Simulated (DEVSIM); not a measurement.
System: illuminated In0.49Ga0.51P p-on-n cell, one wavelength, at 350 K.

```csv
layer (left to right),material,thickness (μm),Nd (cm⁻³),Na (cm⁻³),τn (s),τp (s),absorption coefficient (cm⁻¹)
1,In0.49Ga0.51P,0.0600,-,7.1e17,8.2e-11,2.4e-11,25000
2,In0.49Ga0.51P,3.70,2.5e16,-,6.8e-10,6.8e-10,25000
```

Left contact: ohmic, minority electron recombination velocity 2e5 cm/s. Right contact: ohmic, minority hole recombination velocity 70 cm/s. Voltage is applied to the left contact. Recombination: SRH at mid-gap, radiative, Auger. Light enters at the left, 6e17 photons cm⁻² s⁻¹, one pass, no reflection. Mobility is constant in doping.

This is a model device: material constants are rounded textbook-type values typed into the input, and sizes, dopings and lifetimes were drawn at random. Values at 300 K; Nc and Nv go as T^1.5, mobilities as T to minus their exponent, the gap by Varshni's rule with the affinity fixed.

```
parameter         In0.49Ga0.51P
----------------  -------------
gap (eV)                   1.89
affinity (eV)                 4
permittivity               11.8
Nc (cm⁻³)                  9e17
Nv (cm⁻³)                1.3e19
μn (cm²/Vs)                1500
μp (cm²/Vs)                  80
T exponent of μn           1.66
T exponent of μp              2
B (cm³/s)                 1e-10
Cn (cm⁶/s)                3e-30
Cp (cm⁶/s)                3e-30
Varshni α (eV/K)         0.0005
Varshni β (K)               250
```

Model (solved in DEVSIM): 1D drift-diffusion, Boltzmann statistics, complete ionisation; no tunnelling, impact ionisation, image-force lowering or self-heating.

Give the dark reverse current.


```csv
V (V),J (A/cm²)
-0.04,-1.5e-11
-0.10,-3.1e-11
-0.20,-5.3e-11
-0.30,-7.3e-11
-0.40,-9.2e-11
-0.60,-1.3e-10
-0.80,-1.6e-10
-1.00,-1.9e-10
-1.30,-2.3e-10
-1.60,-2.8e-10
-2.00,-3.3e-10
```
